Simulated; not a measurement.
A computed series for BN: element substitutions

Start from BN in the zinc blende structure (space group F-43m, No. 216; a = 3.606 Å).

Each row replaces one element on all its sites; cell and atoms are relaxed.

Levels (PAW): PBEsol (420 eV, scalar-relativistic without spin-orbit coupling); r2SCAN (500 eV, scalar-relativistic without spin-orbit coupling).

Band gaps by level, all at the geometries relaxed with PBEsol:

| case | PBEsol | r2SCAN |
|---|---|---|
| base | 4.30 eV | 5.01 eV |
| N → Bi | 0.45 eV | (withheld) |
| N → I | zero | (withheld) |

What belongs in the blanks?


- N → Bi, r2SCAN: 0.54 eV
- N → I, r2SCAN: 0.15 eV

Single points use the geometry relaxed with PBEsol. Spin-orbit coupling, missing from the scalar runs, can matter with Bi and I. No phonon test of stability was made. As relaxed here, BiB and BI are hypothetical phases, not in the database extracts checked. The final runs are not spin-polarised. A zero or small gap of BI can be the functional's error rather than a property of the material.
